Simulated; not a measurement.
An input for (SiC)3/(AlN)5 wurtzite (10-10) superlattice on SiC (SiC held in this type, which need not be the stable form):

Input:
```yaml
crystal:
  lattice:
    - [3.091934498, 0.0, 0.0]
    - [0.0, 5.074227741, 0.0]
    - [0.0, 0.0, 21.604779248]
  atoms:
    - { symbol: Si, position: [0.0, -0.007770002, 0.000116837] }
    - { symbol: C, position: [0.0, 0.360897612, 0.002422948] }
    - { symbol: Si, position: [0.5, 0.484414749, 0.042137289] }
    - { symbol: C, position: [0.5, 0.861412879, 0.0395737] }
    - { symbol: Si, position: [0.5, -0.012880833, 0.123103992] }
    - { symbol: C, position: [0.5, 0.362855439, 0.125280757] }
    - { symbol: Si, position: [0.0, 0.487119167, 0.166042608] }
    - { symbol: C, position: [0.0, 0.862855439, 0.163865843] }
    - { symbol: Si, position: [0.0, -0.015585251, 0.247009311] }
    - { symbol: C, position: [0.0, 0.361412879, 0.2495729] }
    - { symbol: Si, position: [0.5, 0.492229998, 0.289029763] }
    - { symbol: C, position: [0.5, 0.860897612, 0.286723652] }
    - { symbol: Al, position: [0.5, 0.000338373, 0.372007497] }
    - { symbol: N, position: [0.5, 0.384818017, 0.369957304] }
    - { symbol: Al, position: [0.0, 0.508843497, 0.41341446] }
    - { symbol: N, position: [0.0, 0.885399745, 0.415837313] }
    - { symbol: Al, position: [0.0, 0.00680964, 0.49835843] }
    - { symbol: N, position: [0.0, 0.385867055, 0.496683565] }
    - { symbol: Al, position: [0.5, 0.507583442, 0.539444924] }
    - { symbol: N, position: [0.5, 0.886041821, 0.540761352] }
    - { symbol: Al, position: [0.5, 0.007301341, 0.623919633] }
    - { symbol: N, position: [0.5, 0.386067223, 0.622807406] }
    - { symbol: Al, position: [0.0, 0.507301341, 0.665226967] }
    - { symbol: N, position: [0.0, 0.886067223, 0.666339194] }
    - { symbol: Al, position: [0.0, 0.007583442, 0.749701676] }
    - { symbol: N, position: [0.0, 0.386041821, 0.748385248] }
    - { symbol: Al, position: [0.5, 0.50680964, 0.79078817] }
    - { symbol: N, position: [0.5, 0.885867055, 0.792463035] }
    - { symbol: Al, position: [0.5, 0.008843497, 0.87573214] }
    - { symbol: N, position: [0.5, 0.385399745, 0.873309287] }
    - { symbol: Al, position: [0.0, 0.500338373, 0.917139103] }
    - { symbol: N, position: [0.0, 0.884818017, 0.919189296] }
basis:
  ecutwfc: 500
  ecutrho_ratio: 4
  xc_grid: 4
kpoints:
  mp_grid: { grid: [8, 5, 1] }
hamiltonian:
  xc: r2scan
  dispersion: none
  pseudopotentials: { kind: paw }
scf:
  n_extra_bands: 13
  occupations: { method: fermi_dirac, width: 0.01 }
  convergence: { dr2_threshold: 0.000000001 }
output:
  eigenstates:
    kpoints:
      - [0, 0, 0]
      - [0, 0, 0.5]
      - [0.5, 0.5, 0]
      - [0.5, 0, 0]
      - [0, 0.5, 0]
    e_range: [-4, 6]
    localisation: true
  eigenvalues: true
```

Method: r2SCAN (plane waves to 500 eV, PAW). No spin–orbit coupling. Its k-point mesh 8×5×1, Fermi–Dirac width 0.01 eV.

Problem. Write the closing report of this run, without the band table and long remarks, to eight decimals at most.

Solution. 
```
SCF converged after 10 iterations
Free energy (F): -14632.135913 eV
Harris-Foulkes:  -14632.135913 eV  (|F-HF|=2.38e-10)
Internal energy: -14632.135913 eV  (E = F + TS)
E sigma→0 (E₀):  -14632.135913 eV
Fermi energy:    10.334866 eV
--- Per-component energies (eV) ---
  E_band       = 245.084595
  E_kinetic    = 2408.424203
  E_local      = -2913.479132  (includes V_loc(G=0)·N_el)
  E_nonlocal   = 841.146317
  E_hartree    = 998.774536
  E_xc         = -1592.489404
  E_vxc        = -1897.938709  (∫ρ·V_xc dr)
  E_paw        = -9744.359006  (= ΣΔE_a)
  E_vpaw       = -287.904180  (= ΣTr[D̂ρ^β])
  E_aug_tail   = 0.000226  (compensation charges beyond the density's cutoff)
  E_vtau       = 97.287358  (kinetic-family band-sum trace: ∫τ·v_τ [+ j·A + Jᵃ·Aᵃ] dr)
  E_ewald      = -4628.649686
  E_core_change = -1.503967  (= ΣΔE_core)
  E_smearing   = 0.000000  (= −TS)
  E_closure    = 0.000000  (closes the sum)
  Σ components = -14632.135913   (vs F -14632.135913, Δ=0.00e0)
```

Cost: about 2.6 core-minutes (a rough figure).
